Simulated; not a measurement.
Consider the following.

```xyz
2
Lattice="3.8094 0.0000 0.0000 0.0000 3.8094 0.0000 1.9047 1.9047 2.6937" Properties=species:S:1:pos:R:3 pbc="T T T"
Zn     0.0000     0.0000     0.0000
S      3.8094     1.9047     1.3468
```

Space group of this cell: F-43m, zinc blende. The cell is taken as given.

Method: r2SCAN (plane waves, PAW).

The current runs along the normal of the first two printed vectors; no spin-orbit coupling. Scaled by the factor s: all lengths (ions clamped). Meshes 12×12×12 and 8×8 across the current in all rows.

```csv
s,mean pressure (GPa),slowest mid-gap decay constant κ (1/Å)
0.98,5.5,0.203
1.00,0.1,0.188
1.02,-4.0,?
```

Problem. Take the slope of the slowest mid-gap decay constant κ against ln s from the two given rows, extrapolate to s = 1.02, and say what the run there gives.

Solution. Slope = (0.203 − 0.188) / ln 0.98 = -0.742 1/Å. The line gives 0.188 + (-0.742) × ln 1.02 = 0.173 1/Å. The run gives 0.174 1/Å, which is on the line within the rounding of the table.
